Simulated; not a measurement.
ZnSe (F-43m): electron mass 0.100 mₑ, hole mass 0.659 mₑ, dielectric constants ε∞ = 7.51 and ε₀ = 10.1, effective LO phonon energy 31 meV (band masses from PBEsol with spin-orbit coupling, rigid bands in cell and atoms relaxed with PBEsol; dielectric constants and zone-centre modes from the program with LDA on its own relaxed cell).

Task: Estimate a shallow donor's binding energy, its radius and the Mott density in the hydrogenic model.

Result: E_d = 13.606 eV × m/ε₀² = 13.3 meV and a = 0.0529 nm × ε₀/m = 5.34 nm; n^(1/3) a = 0.26 gives 1.2e17 cm⁻³. The orbit spans many cells, so the model is sensible.

Task: Bracket the exciton binding energy.

Result: The reduced mass is 0.0868 mₑ, which gives 11.6 meV with ε₀ and 20.9 meV with ε∞. Both lie under the phonon energy, so the ions follow and the static value is the better guide.

Isotropic masses (harmonic means over directions) and a parabolic band; the masses carry the functional's gap error.
